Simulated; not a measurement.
What uniaxial strain ε_zz = +3.76 % does to LaAlO3

The parent structure is LaAlO3 in the cubic perovskite structure (space group Pm-3m, No. 221; a = 3.812 Å). Axes: x, y, z lie along the cube axes.

Modification: the cell is stretched by 3.76 % along z with no lateral relaxation; the atoms relax in the strained cell.

The values are results of Kohn–Sham DFT with the PBE functional, run with PAW and 420 eV plane waves, spin-orbit coupling left out, earlier PAW set, not measurements. Γ-centred 9×9×9 mesh, Fermi–Dirac width 0.05 eV.

```json
[
 {"quantity": "volume per atom", "base": "11.08 Å³", "changed": "11.50 Å³", "shift": "+0.42 Å³"},
 {"quantity": "space group", "base": "Pm-3m (No. 221)", "changed": "P4/mmm (No. 123)", "shift": "–"},
 {"quantity": "energy relative to the base (free energy F)", "base": "0 meV/atom", "changed": "+14 meV/atom", "shift": "+14 meV/atom"},
 {"quantity": "pressure (mean of the normal stresses, compression positive)", "base": "0.00 GPa", "changed": "-6.28 GPa", "shift": "-6.28 GPa"},
 {"quantity": "band gap", "base": "3.50 eV", "changed": "2.99 eV", "shift": "-0.51 eV"},
 {"quantity": "gap character", "base": "–", "changed": "indirect, A → Γ", "shift": "–"},
 {"quantity": "electron mass", "base": "–", "changed": "0.50 mₑ along z, 0.63 mₑ across (at Γ)", "shift": "–"},
 {"quantity": "stress (xx, yy, zz, yz, xz, xy; compression positive)", "base": "–", "changed": "(-4.22, -4.22, -10.41, 0.00, 0.00, 0.00) GPa", "shift": "–"}
]
```

Masses are band curvatures over ±0.01 Å⁻¹ around the edge. Stability against distortions was not tested. Many cubic perovskites are stable only at high temperature; tilts and polar distortions were not tested. Labels are those of the standard path for the cell's own space group.
